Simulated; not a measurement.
## LaAlO3 under a change: tensor shear ε_xz = −1.39 %

The reference is LaAlO₃ (space group R-3c, No. 167; a = 5.367 Å, c = 13.108 Å (hexagonal axes)). Axes: x lies along a and z along c of the hexagonal cell.

Modification: a pure shear with ε_xz = ε_zx = -0.0139, atoms relaxed at fixed cell.

All numbers come from r2SCAN, no spin-orbit coupling, earlier PAW set. Settings: 8×8×8 k-points, 0.05 eV Fermi–Dirac smearing.

The space group changes from R-3c (No. 167) to P-1 (No. 2) and the shortest interatomic distance falls by 1.95 pm to 188.3 pm. The energy increases by 2.6 meV/atom and the pressure (mean of the normal stresses, compression positive) goes from zero to 1.4 kbar. The band gap drops by 0.36 eV (4.38 eV → 4.02 eV) and the gap character comes out as indirect, T → Γ. The smallest direct gap drops by 0.31 eV to 4.13 eV and the valley order (the lowest conduction-band minima on the path, energy above the VBM, named in the base's zone) becomes Γ 4.02 eV; F (1/2, 1/2, 0) 5.03 eV; F (0, 1/2, 1/2) 5.06 eV (base: Γ 4.38 eV). The stress (xx, yy, zz, yz, xz, xy; compression positive) comes out as (-0.22, -0.47, 1.10, 0.00, 2.94, 0.71) GPa.

The cells carry an imposed strain or load. No phonon test of stability was made. k-point labels follow each cell's own Brillouin zone.
